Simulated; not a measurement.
The reference is CdS in the zinc blende structure (space group F-43m, No. 216; a = 5.825 Å).

Level of theory: PBEsol, PAW, cutoff 420 eV, without spin-orbit coupling, earlier PAW set.

Perturbation: Se takes the place of S on all its sites; the structure is relaxed again.

Measured band gap: CdS 2.48 eV (0 K or low temperature; as listed in arXiv:1206.3780); CdSe 1.77 eV (0 K or low temperature; as listed in arXiv:1206.3780).

Measured lattice parameter a: CdS 5.832 Å (room temperature; as listed in arXiv:1206.3780); CdSe 6.077 Å (room temperature; as listed in arXiv:1206.3780).

Task: How well does PBEsol reproduce the measured shift?

Result: With PBEsol the band gap moves by -0.53 eV (1.01 → 0.48) against -0.71 eV measured; the lattice parameter a moves by +0.257 Å (5.825 → 6.082) against +0.245 Å measured.

No phonon test of stability was made.
